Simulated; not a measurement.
Results of dielectric-dependent PBEsol hybrid (PAW) for BaTiO3 (R3m, No. 160, 5 atoms in the cell; start mp-5020).

Run with plane-wave cutoff 460 eV, 6×6×6 k mesh, Fermi–Dirac smearing 0.01 eV, no spin polarisation, scalar-relativistic PAW data made under PBE.

Cell (relaxed with PBEsol):

Space group R3m, hexagonal axes (No. 160); a = 5.635 Å, b = 5.635 Å, c = 6.925 Å, α = 90.00°, β = 90.00°, γ = 120.00°

```tsv
atom	site	symmetry	x	y	z
Ba	3a	3m	0.0000	0.0000	0.0004
Ti	3a	3m	0.0000	0.0000	0.5114
O	9b	.m	0.1687	0.3375	0.3198
```
(The calculation used a cell of 5 atoms; values per cell refer to that cell.)

### Question
Give the computed band gap and smallest direct gap on the k points sampled.

### Answer

- band gap: 3.75 eV (on the SCF k mesh)
- smallest direct gap on the k points sampled: 4.05 eV

Note: cell and atoms aren't relaxed at this level (largest force component 0.17 eV/Å, pressure -2.4 GPa).

Spin–orbit coupling is not included.

The computed numbers hold no vibrational or temperature effects.

A start named mp-… is a Materials Project structure, which need not be a measured phase.

The program is a code for electronic structure.
